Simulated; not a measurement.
NiAs-type CoSb was calculated with PBEsol-D3(BJ) (PAW).

Settings: plane-wave cutoff 520 eV, 18×18×12 k mesh (along the axes of the cell as run), Fermi–Dirac smearing 0.05 eV, no spin polarisation, scalar-relativistic PAW data made under PBE.

Cell (relaxed at this level):

```yaml
crystal:
  lattice:
    - [1.89068, -3.27476, 0.00000]
    - [1.89068, 3.27476, 0.00000]
    - [0.00000, 0.00000, 5.06656]
  atoms:
    - { symbol: Co, position: [0.00000, 0.00000, 0.50000] }
    - { symbol: Co, position: [0.00000, 0.00000, 0.00000] }
    - { symbol: Sb, position: [0.33333, 0.66667, 0.25000] }
    - { symbol: Sb, position: [0.66667, 0.33333, 0.75000] }
```

What does this level give for the bulk modulus B0 and pressure derivative B′ of the bulk modulus?


bulk modulus B0: 167 GPa
pressure derivative B′ of the bulk modulus: 4.8

The run finds no gap.

Note: the bulk modulus comes from volumes at which shape and atoms were relaxed.

Spin–orbit coupling is not included.

Static lattice: no zero-point or thermal effects.
